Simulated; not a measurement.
Start from MgO in the rock salt structure (space group Fm-3m, No. 225; a = 4.254 Å). Axes: x, y, z lie along the cube axes.

Perturbation: compressive biaxial strain of 2.68 % in the plane normal to [001], as in epitaxy on a mismatched substrate; the out-of-plane cell vector and the atoms relax.

Levels (PAW): PBE (420 eV, without spin-orbit coupling); r2SCAN (500 eV, without spin-orbit coupling); HSE06 (420 eV, scalar-relativistic without spin-orbit coupling); PBE+SOC (420 eV, with spin-orbit coupling).

One geometry, relaxed with PBE, under each level:

The valence-band top lists the three highest levels at Γ (Kramers pairs under SOC), from the VBM.

| level | band gap | lowest conduction level above the VBM at special points | valence-band top at Γ | electron mass | hole mass | pressure |
|---|---|---|---|---|---|---|
| PBE | 4.72 eV | Γ 4.72 eV; N 7.88 eV; X 8.96 eV; M 9.43 eV | 0.00, -0.09, -0.09 eV | 0.32 mₑ out of plane, 0.36 mₑ in plane (at Γ) | 0.37 mₑ out of plane, 2.2 mₑ in plane (at Γ) | 6.30 GPa |
| r2SCAN | 5.61 eV | Γ 5.61 eV; N 8.79 eV; X 9.85 eV; M 10.33 eV | – | 0.34 mₑ out of plane, 0.38 mₑ in plane (at Γ) | 0.39 mₑ out of plane, 2.2 mₑ in plane (at Γ) | 0.71 GPa |
| HSE06 | (withheld) | (withheld) | – | – | – | – |
| PBE+SOC | 4.72 eV | Γ 4.72 eV; N 7.88 eV; X 8.96 eV; M 9.43 eV | 0.00, -0.08, -0.11 eV | 0.32 mₑ out of plane, 0.36 mₑ in plane (at Γ) | 0.37 mₑ out of plane, 2.1 mₑ in plane (at Γ) | 6.30 GPa |

Give the withheld HSE06 results.


- HSE06, band gap: 6.45 eV
- HSE06, lowest conduction level above the VBM at special points: Γ 6.45 eV; N 9.64 eV; X 10.66 eV

Single points use the geometry relaxed with PBE. Their cutoffs differ, which shifts pressures a little. The spin-orbit shifts are approximate. Effective masses come from finite differences of ±0.01 Å⁻¹. Stability against distortions was not tested. Labels are those of the standard path for the cell's own space group.
